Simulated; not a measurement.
Start from Fe in the bcc (W type) structure (space group Im-3m, No. 229; a = 2.832 Å; ferromagnetic; relaxed with 0.1 eV smearing).

All numbers come from plane-wave PAW DFT at the PBE level (unnamed code 420 eV), no spin-orbit coupling, earlier PAW set.

Before the change:

- Largest site moment: 2.21 μB
- Pressure: 0.0 GPa

Perturbation: the cell is scaled by 1.0117 in all directions, atoms relaxed at fixed cell.

Q: What does the calculation give for the largest site moment after the change?

A: The largest site moment rises to 2.27 μB.

Q: What happens to the energy relative to the base?

A: The energy goes up by 7.9 meV/atom.

Q: What does the calculation give for the pressure after the change?

A: The pressure goes from zero to -6.1 GPa.

The magnetic state is ferromagnetic, as in real bcc Fe. The changed cell carries an imposed strain. Stability against distortions was not tested.
